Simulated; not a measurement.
Here is the system:

End structure of O on the 1x1 (110) surface of RuAl (cut with top plane Al + Ru), one in a 1x1 cell, started at the site 'hollow Al-Al-Ru':

```
CELL_PARAMETERS angstrom
      3.00360     0.00000     0.00000
      0.00000     4.24774     0.00000
      0.00000     0.00000    25.50000
ATOMIC_POSITIONS crystal
  Al 0.00000 0.50000 0.37566
  Ru 0.50000 0.00000 0.37612
  Al 0.00000 0.00000 0.45853
  Ru 0.50000 0.50000 0.45894
  Al 0.00000 0.51999 0.53832
  Ru 0.50000 0.00789 0.54546
  Al 0.00000 0.93683 0.63838
  Ru 0.50000 0.44332 0.61686
  O  0.50000 0.06806 0.67281
```

Slab: 9 atoms, 6.3 Å thick at the start under the adsorbate (thin: gaps and levels are the slab's own); k 10x8x1, smearing 0.1 eV, dipole-corrected; 4 atoms held, the rest relaxed; held to the start's symmetry, so lower structures may exist; no spin, no spin-orbit, no U, no dispersion correction. At the end it is bonded to Al + Ru. In PBE it is, or lies within 0.03 eV of, the lowest of the starts that converged.

A negative adsorption energy means that the adsorbate is more stable on the surface than in its reference.

Predict the change of the work function from PBE.

1.10 eV

Predict the change of the step from the bottom to the top vacuum level, against the clean slab from PBE.

1.09 eV

Give the work function of the top face at the level PBE.

5.80 eV

Give the adsorption energy against ½ O2(g) at the level PBE.

-2.97 eV
